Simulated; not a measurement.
Take YN in the rock salt structure (space group Fm-3m, No. 225; a = 4.8957 Å) as the base. Axes: x, y, z lie along the cube axes.

All numbers come from Kohn–Sham DFT with the r2SCAN functional, run with PAW and 500 eV plane waves, spin-orbit coupling left out.

One thing is altered: an isotropic linear strain of −3.00 %, atoms relaxed at fixed cell.

Task: Predict the stress tensor and what it implies for the stiffness.

Result: Stress of the strained cell less that of the base (GPa, compression positive):
```
  18.74    0.00    0.00
   0.00   18.74    0.00
   0.00    0.00   18.74
```

Then B = −ΔP/(ΔV/V₀) with ΔV/V₀ = -0.0873 gives secant stiffness values (nonlinear terms included at this strain): B ≈ 215 GPa.

As a check, the harmonic strain energy −½ V₀ Δσ:ε is 77 meV/atom; the computed energy rise is 69 meV/atom.

Whether these cells are dynamically stable was not tested.
